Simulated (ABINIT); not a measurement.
ABINIT run on Cu₂WSe₄ (P1, 7 atoms in the cell): self-consistent single point.

Method: PBEsol, PAW (JTH v2.0 PBE PAW, files made for PBE) (plane waves; ABINIT).

The change in words: atoms moved at random. Reference geometry:
```
CELL_PARAMETERS angstrom
     -2.72473     2.72473     5.49519
      2.72473    -2.72473     5.49519
      2.72473     2.72473    -5.49519
ATOMIC_POSITIONS crystal
  Cu 0.00000 0.50000 0.50000
  Cu 0.50000 0.00000 0.50000
  W  0.00000 0.00000 0.00000
  Se 0.88287 0.36733 0.00000
  Se 0.63267 0.63267 0.51554
  Se 0.36733 0.88287 0.00000
  Se 0.11713 0.11713 0.48446
```

Reference input (self-consistent single point, DFT, PBEsol, plane waves, PAW (JTH v2.0 PBE PAW, files made for PBE)): pseudos = [Cu.GGA_PBE-JTH.xml, W.GGA_PBE-JTH.xml, Se.GGA_PBE-JTH.xml]; ecut = 30 Ha; pawecutdg = 60 Ha; pawxcdev = 0; ixc = -116133; occopt = 1; ngkpt = 3 3 3; nshiftk = 1; shiftk = 0 0 0; potentials = JTH v2.0 PBE PAW; nband = 41; kptopt = 1. This run's input differs from it in these lines:

```diff
@@ -13,9 +13,9 @@
 xred
-         0.0000000000    0.5000000000    0.5000000000
-         0.5000000000    0.0000000000    0.5000000000
-         0.0000000000    0.0000000000    0.0000000000
-         0.8828700000    0.3673300000    0.0000000000
-         0.6326700000    0.6326700000    0.5155400000
-         0.3673300000    0.8828700000    0.0000000000
-         0.1171300000    0.1171300000    0.4844600000
+         0.9973550000    0.5060410000    0.5042560000
+         0.5100250000    0.0034610000    0.5125140000
+         0.9984010000    0.9962450000    0.9922530000
+         0.8788680000    0.3608380000    0.9889480000
+         0.6425940000    0.6286440000    0.5208650000
+         0.3654380000    0.8854210000    0.0045310000
+         0.1073190000    0.1193500000    0.4766350000
 ecut 30
```

Output, abridged:

```
--- !BeginCycle
solver: {iscf: 17, nstep: 80, nline: 4, wfoptalg: 10, }
tolerances: {toldfe: 1.00E-09, }
...

     iter   Etot(hartree)      deltaE(h)  residm     nres2
 ETOT  1  -489.38863309675    -4.894E+02 1.919E+01 1.312E+02
 ETOT  2  -503.49997908072    -1.411E+01 8.044E-02 1.864E+02
 ETOT  3  -503.21203877445     2.879E-01 4.174E-02 7.639E+01
 ETOT  4  -503.22446008279    -1.242E-02 3.447E-02 4.997E+01
 ETOT  5  -503.19354418915     3.092E-02 1.887E-02 9.760E+00
   [... 9 lines left out ...]
 ETOT 15  -503.18896649585     2.491E-08 1.911E-04 9.266E-06
 ETOT 16  -503.18896649329     2.561E-09 1.925E-04 2.902E-06
 ETOT 17  -503.18896649418    -8.944E-10 1.459E-04 1.410E-06
 ETOT 18  -503.18896649515    -9.657E-10 1.407E-04 8.850E-08
 At SCF step   18, etot is converged :
  for the second time, diff in etot=  9.657E-10 < toldfe=  1.000E-09

 Cartesian components of stress tensor (hartree/bohr^3)
  sigma(1 1)= -2.02994005E-04  sigma(3 2)= -5.74527110E-05
  sigma(2 2)= -2.05010258E-04  sigma(3 1)= -1.63430112E-05
  sigma(3 3)= -2.08063995E-04  sigma(2 1)=  6.69263092E-06

 ----iterations are completed or convergence reached----

 reduced coordinates (array xred) for    7 atoms
       0.997355000000      0.506041000000      0.504256000000
       0.510025000000      0.003461000000      0.512514000000
       0.998401000000      0.996245000000      0.992253000000
       0.878868000000      0.360838000000      0.988948000000
       0.642594000000      0.628644000000      0.520865000000
       0.365438000000      0.885421000000      0.004531000000
   [... lines left out ...]
 Fermi (or HOMO) energy (hartree) =   0.03624   Average Vxc (hartree)=  -0.35333
 Fermi (or HOMO) energy (eV) =   0.98622   Average Vxc (eV)=  -9.61458
   [... lines left out ...]
local_psp           : -4.77672438870824E+02
total_energy        : -5.03189100722087E+02
total_energy_eV     : -1.36924717739169E+04
...

-Cartesian components of stress tensor (GPa)         [Pressure=  6.0418E+00 GPa]
- sigma(1 1)= -5.97228882E+00  sigma(3 2)= -1.69031683E+00
- sigma(2 2)= -6.03160900E+00  sigma(3 1)= -4.80827910E-01
- sigma(3 3)= -6.12145305E+00  sigma(2 1)=  1.96903967E-01

 Calculation completed.
```

The run converged in 18 iterations. Against the reference run the free energy goes up by 26.3 meV/atom, the pressure goes from 4.41 to 6.04 GPa, the largest force goes from 1.200 to 2.140 eV/Å and the gap on the mesh moves little (1.676 to 1.677 eV).

The starting cell comes from a database of computed structures (which also holds hypothetical and non-ambient phases and stackings), without a prior relaxation at this level. Its lattice was rescaled by a random factor within 2.5 % of one. For this run, on top of that: atoms moved at random. Spin-orbit coupling is off. The potentials were made for another functional than the one used. With a pressure of about 6 GPa the cell is away from its equilibrium volume at this level. Forces in this geometry exceed 1 eV/Å.

Cost on one core of a shared machine: roughly 7 min.
